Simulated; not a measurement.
Response to strain in Ag

Base system: Ag in the fcc (Cu type) structure (space group Fm-3m, No. 225; a = 4.1043 Å; relaxed with 0.1 eV smearing). Axes: x, y, z lie along the cube axes.

Strains are applied to the cell and any free atomic positions relax.

The values are results of an electronic-structure code, r2SCAN, PAW, cutoff 500 eV, no SOC, not measurements.

Candidates:
(a) uniaxial strain ε_zz = −3.00 %
(b) uniaxial strain ε_zz = −2.50 %
(c) uniaxial strain ε_zz = −1.50 %
(d) uniaxial strain ε_zz = −1.00 %

Notes on the quantities. energy relative to the base: free energy F.

Task: Order them by energy relative to the base, highest first.

Result: (a) uniaxial strain ε_zz = −3.00 % (+6.4 meV/atom), (b) uniaxial strain ε_zz = −2.50 % (+4.4 meV/atom), (c) uniaxial strain ε_zz = −1.50 % (+1.6 meV/atom), (d) uniaxial strain ε_zz = −1.00 % (+0.7 meV/atom)

Whether these cells are dynamically stable was not tested.
